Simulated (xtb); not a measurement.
xtb 6.7.1, GFN2-xTB: Mo(NtBu)2(Me)(SH) (CC(C)(C)[N]=[Mo]([CH3])([SH])=[N]C(C)(C)C), 35 atoms. The geometry is a generated start, not checked to be a minimum at this level.

```yaml
method: GFN2-xTB
"--acc": 1 (default)
"--etemp (K)": 300 (default)
detailed input (--input): "none: ANC optimiser, Lindh (1995) Hessian, microcycle=20, maxdispl=1.0, hlow=0.01 (default)"
basis_functions: 86
valence_electrons: 80
```

Charge 0 and multiplicity 1 are set for this test and not shown to be the ground state.

The structure is relaxed from this start with --opt LEVEL for the levels crude, sloppy, loose, lax, normal, tight, vtight, extreme, once each. Up to the end of the extreme run atoms move by at most 0.65 Å along an axis.

### Question
What is the loosest level that ends within 5 meV of the extreme run, and how many cycles does it take?

### Answer
normal: 22 cycles against 185, ending 2.9 meV above.

```tsv
level	cycles	energy above the extreme run (meV)	gradient norm (eV/Å)
crude	1	19	0.13
sloppy	1	19	0.13
loose	1	19	0.13
lax	1	19	0.13
normal	22	2.9	0.018
tight	37	1.8	0.0088
vtight	68	0.89	0.0077
extreme	185	—	0.0060
```
